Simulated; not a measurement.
A self-consistent single point of Ba₂ZnN₂ (I4/mmm, 5 atoms in the cell) with the unnamed code.

Level of theory: PBE0, default PAW files made with PBE (plane waves; the unnamed code).

```
Ba2ZnN2
1.0
   -2.09837     2.09837     6.49187
    2.09837    -2.09837     6.49187
    2.09837     2.09837    -6.49187
Ba Zn N
2 1 2
Cartesian
  0.00000   0.00000   8.50071
  0.00000   0.00000   4.48303
  0.00000   0.00000   0.00000
  0.00000   0.00000  11.15680
  0.00000   0.00000   1.82694
```

Reference input (self-consistent single point, DFT, PBE0, plane waves, default PAW files made with PBE): basis.ecutwfc = 420 eV; kpoints.mp_grid.grid = 4 4 4; hamiltonian.xc = pbe0; hamiltonian.pseudopotentials = {kind: paw} (the program's default PAW files); scf.occupations.method = gaussian; scf.occupations.width = 0.05 eV. This run's input differs from it in these lines:

Unnamed-code input:
```diff
@@ -12,3 +12,3 @@
 basis:
-  ecutwfc: 420.0
+  ecutwfc: 380.0
 kpoints:
```

The program printed (abridged):

```
   [... inner SCF lines left out ...]
SCF 1 stopped early in 5 iterations: F = -15988.340429 eV  dr2 = 9.79e-6
Functional: x = 0.75 pbe(κ = 0.804, μ = 0.2195149727645171) + 0.25 exact, c = pbe(β = 0.06672455060314922)
Exchange kernel: α = 0.2500, full range, Wigner–Seitz truncation, v(0) = 12671.2320 eV·Å³, q-mesh 4×4×4, nearest image of the exchange supercell L = 16.79 Å, …
SCF 2 stopped early in 7 iterations: F = -15995.448108 eV  dr2 = 1.13e-5
hybrid outer 1: dexx = +3.308e-2 eV, tail = 8.03e-5 eV
   [... lines left out ...]
hybrid outer 2: dexx = +3.151e-6 eV, tail = 3.44e-8 eV, Δε = 5.01e-3 eV (about 1.25e-4 eV left of the loop's levels), ΔF = 9.83e-3 eV/Å (tail 1.07e-3)
Exchange kernel: α = 0.2500, full range, Wigner–Seitz truncation, v(0) = 12671.2320 eV·Å³, q-mesh 4×4×4, nearest image of the exchange supercell L = 16.79 Å, …
SCF 4 converged in 2 iterations: F = -15995.447874 eV  dr2 = 6.03e-10
hybrid outer 3: dexx = +6.662e-10 eV, tail = 1.50e-9 eV, Δε = 9.95e-5 eV (about 3.41e-5 eV left of the loop's levels), ΔF = 1.41e-4 eV/Å (tail 2.91e-4)
hybrid SCF converged: 3 outer / 16 inner (+5 warm-up), last move |dexx| = 6.66e-10 eV, tail = 1.50e-9 eV
Stability not checked (fock_operator)
Free energy (F): -15995.447874 eV
Frozen-core exchange: fock
Internal energy: -15995.447874 eV  (E = F + TS)
E sigma→0 (E₀):  -15995.447874 eV
Fermi energy:    8.387733 eV
--- Forces (eV/Å), atoms counted from 1 ---
  atom   1  Ba     0.00000000     0.00000000     0.29965068
  atom   2  Ba     0.00000000    -0.00000000    -0.29965068
  atom   3  Zn     0.00000000     0.00000000     0.00000000
  atom   4  N      0.00000000     0.00000000    -0.04373410
  atom   5  N      0.00000000     0.00000000     0.04373410
--- Stress (GPa, compression-positive) ---
       -1.146081       0.000000      -0.000000
        0.000000      -1.146081      -0.000000
       -0.000000       0.000000      -1.198422
  P = ⅓ Tr σ = -1.1635 GPa (-11.635 kbar)
  The stress holds the Pulay correction. Without it, at fixed plane waves, as pw.x and ABINIT print it: P = -1.6843 GPa
```

The run converged, with 21 iterations in all over 4 SCF loops. Against the reference run the free energy goes up by 6.5 meV/atom, the pressure moves little (-1.17 to -1.16 GPa), the largest force moves little (0.299 to 0.300 eV/Å) and the gap on the mesh stays at 1.956 eV.

The starting cell comes from a database of computed structures (which also holds hypothetical and non-ambient phases and stackings), without a prior relaxation at this level. The unnamed code's pressure includes its estimate of the finite-basis (Pulay) stress. Without the estimate this run gives -1.68 GPa. The cutoff lies below the one recommended for these files.

Cost on one core of a shared machine: roughly 70 s.
